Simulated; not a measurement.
FeCo: element substitutions

Take FeCo in the CsCl type structure (space group Pm-3m, No. 221; a = 2.845 Å; ferromagnetic) as the base.

Each row replaces one element on all its sites; cell and atoms are relaxed.

Level of theory: plane-wave PAW DFT at the PBE level (unnamed code 420 eV), spin-orbit coupling left out, earlier PAW set.

Question: Only one of these ends up magnetic. Which?
A) Fe → Al
B) Co → Al
C) Fe → P

Answer: B, Co → Al. Computed: Co → Al: ferromagnetic; Fe → Al: non-magnetic; Fe → P: non-magnetic

Other magnetic orders, which the real material may have, were not ruled out. Whether these cells are dynamically stable was not tested. As relaxed here, CoP is a hypothetical phase, not in the database extracts checked. Starting moments died away, wholly or in part, for Fe → Al and Fe → P; another magnetic solution may exist. Spin-polarised in the final run: AlFe and base; the other runs are not.
